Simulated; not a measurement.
Te: uniaxial strain ε_xx = −5.39 %

The parent structure is Te (space group P3_121, No. 152; a = 4.624 Å, c = 5.904 Å; made of chains). Axes: x lies along a and z along c of the hexagonal cell.

Now apply this change: the cell is compressed by 5.39 % along x with no lateral relaxation; the atoms relax in the strained cell.

Calculations: r2SCAN, no spin-orbit coupling, earlier PAW set. k-mesh 8×8×6 (Γ-centred); smearing 0.05 eV (Fermi–Dirac).

- Volume per atom = 34.47 Å³ (base 36.44 Å³)
- Shortest interatomic distance = 5.343 bohr (base 5.343 bohr)
- Energy relative to the base (free energy F) = +8.6 meV/atom
- Pressure (mean of the normal stresses, compression positive) = 1.07 GPa (base 0.00 GPa)
- Band gap = 0.47 eV (base 0.54 eV)
- Gap character = indirect, k = (3/8, 1/4, -1/2) in the run's primitive reciprocal basis → D
- Electron mass (principal values) = 0.10, 0.15, 0.16 mₑ (off the base's special points) (base 0.088, 0.11, 0.11 mₑ (at H))
- Stress (xx, yy, zz, yz, xz, xy; compression positive) = (1.62, 0.40, 1.19, 0.58, 0.00, 0.00) GPa

Spin-orbit coupling, missing from the scalar runs, can matter with Te. Masses are band curvatures over ±0.01 Å⁻¹ around the edge. No phonon test of stability was made. No dispersion term is included, though the crystal is made of layers, chains or molecules, so its spacings can come out too wide. Labels are those of the standard path for the cell's own space group.
